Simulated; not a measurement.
A computed series for NaF: response to strain

The parent structure is NaF in the rock salt structure (space group Fm-3m, No. 225; a = 4.6291 Å).

Strains are applied to the cell and any free atomic positions relax.

Computed with PBEsol, spin-orbit coupling left out.

Notes on the quantities. energy relative to the base: free energy F.

```csv
variant,electron mass,volume per atom,energy relative to the base
base,0.56 mₑ (at Γ),12.40 Å³,0 meV/atom
isotropic strain −3.00 %,0.55 mₑ (at Γ),11.32 Å³,+17 meV/atom
isotropic strain −2.50 %,0.56 mₑ (at Γ),11.49 Å³,+12 meV/atom
isotropic strain −2.00 %,0.56 mₑ (at Γ),11.67 Å³,+7.3 meV/atom
isotropic strain −1.50 %,0.56 mₑ (at Γ),11.85 Å³,…
isotropic strain −0.50 %,0.56 mₑ (at Γ),12.21 Å³,+0.5 meV/atom
isotropic strain +0.50 %,0.56 mₑ (at Γ),12.59 Å³,+0.4 meV/atom
isotropic strain +1.50 %,0.56 mₑ (at Γ),12.97 Å³,…
isotropic strain +2.00 %,0.56 mₑ (at Γ),13.16 Å³,+6.3 meV/atom
isotropic strain +3.00 %,0.56 mₑ (at Γ),13.55 Å³,+14 meV/atom
```

**Question.** Fill in the withheld entries from the trend.

**Answer.** 
- isotropic strain −1.50 %, energy relative to the base: +4.1 meV/atom
- isotropic strain +1.50 %, energy relative to the base: +3.6 meV/atom

The levels and masses belong to the bands next to the band gap. Masses are band curvatures over ±0.01 Å⁻¹ around the edge. Whether these cells are dynamically stable was not tested.
